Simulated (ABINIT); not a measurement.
ABINIT run on CsI (P4mm, 2 atoms in the cell): self-consistent single point.

Method: PBEsol, norm-conserving pseudopotentials (PseudoDojo nc-sr-04 PBEsol standard) (plane waves; ABINIT).

The change in words: 1 x 1 x 1 supercell, one I atom moved by 0.02 angstrom along z. Reference geometry:
```xyz
2
Lattice="4.5563 0.0000 0.0000 0.0000 4.5563 0.0000 0.0000 0.0000 4.5563" Properties=species:S:1:pos:R:3 pbc="T T T"
Cs     0.0000     0.0000     0.0000
I      2.2781     2.2781     2.2781
```

Reference input (self-consistent single point, DFT, PBEsol, plane waves, norm-conserving pseudopotentials (PseudoDojo nc-sr-04 PBEsol standard)): pseudos = [Cs.upf, I.upf]; ecut = 35 Ha; occopt = 3; tsmear = 0.00036749 Ha; ngkpt = 3 3 3; nshiftk = 1; shiftk = 0 0 0; potentials = PseudoDojo nc-sr-04 PBEsol standard; nband = 13; kptopt = 1; nstep = 60; tolvrs = 1e-12. This run's input differs from it in these lines:

```diff
@@ -14,3 +14,3 @@
          0.0000000000    0.0000000000    0.0000000000
-         0.5000000000    0.5000000000    0.5000000000
+         0.5000000000    0.5000000000    0.5043900000
 ecut 35 Ha
```

Log, with long lists cut:

```
--- !BeginCycle
solver: {iscf: 7, nstep: 60, nline: 4, wfoptalg: 0, }
tolerances: {tolvrs: 1.00E-12, }
...

     iter   Etot(hartree)      deltaE(h)  residm     vres2
 ETOT  1  -36.421373018577    -3.642E+01 1.067E-02 8.106E+01
 ETOT  2  -36.435530243005    -1.416E-02 1.090E-03 2.851E+00
 ETOT  3  -36.435661613077    -1.314E-04 3.360E-04 3.348E-01
 ETOT  4  -36.435677061213    -1.545E-05 1.356E-04 1.009E-02
 ETOT  5  -36.435677713699    -6.525E-07 3.391E-05 3.249E-04
   [... 4 lines left out ...]
 ETOT 10  -36.435677772147    -6.835E-12 3.270E-07 1.023E-09
 ETOT 11  -36.435677772147     3.766E-13 1.095E-07 1.266E-10
 ETOT 12  -36.435677772148    -1.108E-12 5.450E-08 8.841E-12
 ETOT 13  -36.435677772148     4.476E-13 2.312E-08 4.844E-13
 At SCF step   13       vres2   =  4.84E-13 < tolvrs=  1.00E-12 =>converged.

 Cartesian components of stress tensor (hartree/bohr^3)
  sigma(1 1)=  1.02401791E-05  sigma(3 2)=  0.00000000E+00
  sigma(2 2)=  1.02401791E-05  sigma(3 1)=  0.00000000E+00
  sigma(3 3)=  1.02559749E-05  sigma(2 1)=  0.00000000E+00

 ----iterations are completed or convergence reached----

 reduced coordinates (array xred) for    2 atoms
       0.000000000000      0.000000000000      0.000000000000
       0.500000000000      0.500000000000      0.504390000000
 cartesian forces (eV/Angstrom) at end:
    1     -0.00000000000000    -0.00000000000000     0.01254889814456
    2     -0.00000000000000    -0.00000000000000    -0.01254889814456
 frms,max,avg= 7.2451097E-03 1.2548898E-02   0.000E+00  0.000E+00  4.198E-08 e/A
   [... lines left out ...]
 Fermi (or HOMO) energy (hartree) =   0.08393   Average Vxc (hartree)=  -0.29495
 Fermi (or HOMO) energy (eV) =   2.28396   Average Vxc (eV)=  -8.02602
   [... lines left out ...]
total_energy        : -3.64356777721475E+01
total_energy_eV     : -9.91465214057176E+02
band_energy         : -3.18269707189293E+00
...

-Cartesian components of stress tensor (GPa)         [Pressure= -3.0143E-01 GPa]
- sigma(1 1)=  3.01276420E-01  sigma(3 2)=  0.00000000E+00
- sigma(2 2)=  3.01276420E-01  sigma(3 1)=  0.00000000E+00
- sigma(3 3)=  3.01741148E-01  sigma(2 1)=  0.00000000E+00

 Calculation completed.
```

The run converged in 13 iterations. Against the reference run the free energy hardly moves (within 1 meV/atom), the pressure stays at -0.30 GPa, the largest force goes from 0.000 to 0.013 eV/Å and the gap on the mesh stays at 3.810 eV.

The starting cell has typed, rounded lattice constants, without a prior relaxation at this level. Its lattice was rescaled by up to half a per cent. For this run, on top of that: 1 x 1 x 1 supercell, one I atom moved by 0.02 angstrom along z. Spin-orbit coupling is off.
